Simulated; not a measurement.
This concerns the energy of configuration A over configuration B. The value is E(A) − E(B).

Cell A: a slab of Ru (hcp, P6₃/mmc) cut along (0001), 24 atoms, hexagonal cell of 5.44 Å (25.7 Å²), symmetry P3m1 within 0.02 Å, 10.4 Å thick under 17 Å of vacuum, in-plane vectors held at the crystal's; planes from bottom to top: Ru4 × 5 | SiH3, its two faces unlike (dipole correction applied); added, foreign or displaced atoms, above the top plane: SiH3 over a hollow site, its Si bound to 3 Ru at 2.50 Å, each H bound to 1 Ru at 1.75 Å and still held to Si by a stretched bond; spin state with PBE: run without spin, k-point mesh 10×10×1.
```
Ru20H3Si
1.0
    5.44359     0.00000     0.00000
    2.72180     4.71429     0.00000
    0.00000     0.00000    27.14672
Ru Si H
20 1 3
Cartesian
  0.00238   0.00146   8.19491
  2.71934   0.00133   8.19491
  1.36098   2.35435   8.19491
  4.08269   2.35714   8.19188
  5.44471   1.57070  10.26067
  2.72060   1.57082  10.26067
  6.80449   3.92857  10.25393
  4.08277   3.92991  10.26067
  0.00512   0.00317  12.42660
  2.71649   0.00285  12.42660
  1.36108   2.35113  12.42660
  4.08269   2.35714  12.41600
  5.42634   1.58130  14.58795
  2.73897   1.58144  14.58795
  6.80449   3.92857  14.52424
  4.08278   3.90870  14.58795
 -0.01596  -0.00946  16.67946
  2.73797  -0.00910  16.67946
  1.36069   2.37570  16.67946
  4.08269   2.35714  16.65919
  1.36090   0.78571  18.60426
  2.81074  -0.04981  18.42873
  6.80316   2.45908  18.42873
  2.63419   4.66217  18.42873
```

Cell B: a slab of Ru (hcp, P6₃/mmc) cut along (0001), 24 atoms, hexagonal cell of 5.44 Å (25.7 Å²), symmetry P3 within 0.02 Å, 11.5 Å thick under 16 Å of vacuum, in-plane vectors held at the crystal's; planes from bottom to top: Ru4 × 5 | Si | H3, its two faces unlike (dipole correction applied); added, foreign or displaced atoms, above the top plane: SiH3 bound through Si to 1 Ru at 2.45 Å; spin state with PBE: run without spin, k-point mesh 10×10×1.
```yaml
crystal:
  lattice:
    - [5.44359, 0.00000, 0.00000]
    - [2.72180, 4.71429, 0.00000]
    - [0.00000, 0.00000, 27.68851]
  atoms:
    - { symbol: Ru, position: [0.00000, 0.00000, 0.29262] }
    - { symbol: Ru, position: [0.49983, 0.00032, 0.29280] }
    - { symbol: Ru, position: [0.00032, 0.49984, 0.29280] }
    - { symbol: Ru, position: [0.49984, 0.49983, 0.29280] }
    - { symbol: Ru, position: [0.83335, 0.33335, 0.36726] }
    - { symbol: Ru, position: [0.33333, 0.33333, 0.36748] }
    - { symbol: Ru, position: [0.83330, 0.83335, 0.36726] }
    - { symbol: Ru, position: [0.33335, 0.83330, 0.36726] }
    - { symbol: Ru, position: [0.00000, 0.00000, 0.44535] }
    - { symbol: Ru, position: [0.49984, 0.00002, 0.44556] }
    - { symbol: Ru, position: [0.00002, 0.50014, 0.44556] }
    - { symbol: Ru, position: [0.50014, 0.49984, 0.44556] }
    - { symbol: Ru, position: [0.83338, 0.33427, 0.52363] }
    - { symbol: Ru, position: [0.33333, 0.33333, 0.52342] }
    - { symbol: Ru, position: [0.83235, 0.83338, 0.52363] }
    - { symbol: Ru, position: [0.33427, 0.83235, 0.52363] }
    - { symbol: Ru, position: [0.00000, 0.00000, 0.59855] }
    - { symbol: Ru, position: [0.50090, 0.99629, 0.59832] }
    - { symbol: Ru, position: [0.99629, 0.50281, 0.59832] }
    - { symbol: Ru, position: [0.50281, 0.50090, 0.59832] }
    - { symbol: Si, position: [0.00000, 0.00000, 0.68688] }
    - { symbol: H, position: [0.22000, 0.05879, 0.70817] }
    - { symbol: H, position: [0.72121, 0.22000, 0.70817] }
    - { symbol: H, position: [0.05879, 0.72121, 0.70817] }
```

All numbers come from an electronic-structure code, plane waves with PAW, its PAW set soft_1, cutoff 420 eV, 500 eV for r2SCAN. The structures are at rest with PBE, within the held lattices; other levels are single points on them. Neutral cells; Fermi-Dirac smearing of at most 0.10 eV in the solids, energies taken to zero width. The lattices are those relaxed with PBE, so at other levels the solids can be strained, which adds to the spread. Larger cells are relaxed from a start prepared with the learned potential CHGNet till forces fall under 0.03 eV/Å, which some starts already meet. A dispersion term (D3(BJ), or D4 for r2SCAN) was computed beside these levels and is taken off wherever the name lacks it. Space groups of crystals are read within 0.01 Å. Static lattices, no vibrational contributions. The structures are the rest points that the relaxations reached, not proven lowest. No correction for cell size. Cell A has symmetry P3m1 within 0.02 Å and got no random move, so less symmetric positions, which may lie lower, weren't tried. Cell B has symmetry P3 within 0.02 Å and got no random move, so less symmetric positions, which may lie lower, weren't tried.

**Question.** Estimate the value that r2SCAN returns for this input.

**Answer.** -0.80 eV for A less B, so A lies lower.

**Question.** What do the other levels give, and how wide is the spread?

**Answer.** 
```csv
Level,value (eV),less r2SCAN
PBE,-0.80,0.00
```

The levels shown span only 0.00 eV, too little to tell them apart.
